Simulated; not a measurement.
**A computed series for MgF2: point defects**

The reference is a 12-atom supercell of MgF$_{2}$ in the rutile structure (space group P4_2/mnm, No. 136) at its relaxed geometry.

```xyz
12
Lattice="4.6984 0.0000 -3.0928 0.0000 4.6984 -3.0928 0.0000 4.6984 3.0928" Properties=species:S:1:pos:R:3 pbc="T T T"
Mg     0.0000     0.0000     0.0000
Mg     0.0000     4.6984     0.0000
Mg     2.3492     7.0476    -1.5464
Mg     2.3492     2.3492    -1.5464
F      1.4263     1.4263     0.0000
F      1.4263     6.1247     0.0000
F      3.7755     5.6212    -1.5464
F      3.7755     5.6212    -4.6393
F      0.9229     3.7755     1.5464
F      0.9229     3.7755    -1.5464
F      3.2721     3.2721     0.0000
F      3.2721     3.2721    -3.0928
```

One neutral defect a cell, atoms relaxed at fixed cell.

Level of theory: PBE, PAW, cutoff 420 eV, spin-orbit coupling left out.

```json
[
 {"variant": "perfect supercell", "largest displacement of a host atom from its site in the perfect cell": "–", "pressure": "0.0 GPa"},
 {"variant": "Ba on a Mg site", "largest displacement of a host atom from its site in the perfect cell": "0.68 Å", "pressure": "20.4 GPa"},
 {"variant": "F vacancy, symmetric start", "largest displacement of a host atom from its site in the perfect cell": "0.02 Å", "pressure": "0.6 GPa"},
 {"variant": "Ca on a Mg site", "largest displacement of a host atom from its site in the perfect cell": "0.22 Å", "pressure": "9.8 GPa"},
 {"variant": "Li interstitial (started 1.78 Å from the nearest host atom)", "largest displacement of a host atom from its site in the perfect cell": "0.30 Å", "pressure": "9.6 GPa"},
 {"variant": "Mg vacancy", "largest displacement of a host atom from its site in the perfect cell": "0.53 Å", "pressure": "2.2 GPa"}
]
```

In so small a cell the defect repeats every few ångströms: this is an ordered compound, not a dilute defect. A case with no gap was solved on a k-mesh chosen for an insulator, which is coarse for it. Defects with a symmetric start kept the site's symmetry and may sit on a saddle; the others started slightly shaken. Starting moments died away for Ba and Ca on a Mg site, as expected of closed-shell ions in place of Mg²⁺. They also died away, wholly or in part, for the Li interstitial, which brings an odd electron; there another magnetic solution may exist.
